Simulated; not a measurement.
Start from an 8-atom supercell of BN in the h-BN type structure (space group P6_3/mmc, No. 194; layered, stacked along the Cartesian z axis) at its relaxed geometry.

```yaml
crystal:
  lattice:
    - [3.75870, -2.17009, 0.00000]
    - [1.25290, 2.17009, 0.00000]
    - [0.00000, 0.00000, 6.61620]
  atoms:
    - { symbol: B, position: [0.83333, 0.50000, 0.25000] }
    - { symbol: B, position: [0.33333, 0.00000, 0.25000] }
    - { symbol: B, position: [0.16667, 0.50000, 0.75000] }
    - { symbol: B, position: [0.66667, 0.00000, 0.75000] }
    - { symbol: N, position: [0.83333, 0.50000, 0.75000] }
    - { symbol: N, position: [0.33333, 0.00000, 0.75000] }
    - { symbol: N, position: [0.16667, 0.50000, 0.25000] }
    - { symbol: N, position: [0.66667, 0.00000, 0.25000] }
```

Calculations: PBE-D3(BJ) (PAW; 420 eV plane waves; scalar-relativistic without spin-orbit coupling), earlier PAW set.

For the base:

| Quantity | Result |
|---|---|
| Pressure | 0.0 GPa |

It is then changed as follows: one N atom is replaced by B, atoms relaxed at fixed cell, starting from a slightly rattled geometry.

Tabulated Pauling electronegativity and covalent radius: N 3.04, 0.71 Å; B 2.04, 0.84 Å.

Task: How does this affect the largest displacement of a host atom from its site in the perfect cell?

Result: The largest displacement of a host atom from its site in the perfect cell is 1.37 Å, counted with the defect-free layer held in place. Most of it is the layer with the antisite sliding as a whole over the other layer, not local relaxation.

Task: Estimate the effect on the pressure.

Result: The pressure goes from zero to 5.4 GPa.

Task: Predict the new shift of the substituted atom off its lattice site.

Result: The shift of the substituted atom off its lattice site comes out as 1.57 Å, again counted from the defect-free layer and mostly due to the sliding of its own layer.

The magnetic state is the one reached from the starting moments; the real material's order can differ, and small cells can't hold many antiferromagnetic ones. The cell is small, so the values are those of an ordered compound at a high defect concentration; dilute-limit values will differ. Seeded moments were not kept for B on a N site (antisite). The defect cell is spin-polarised and ends with 0.0 μB.
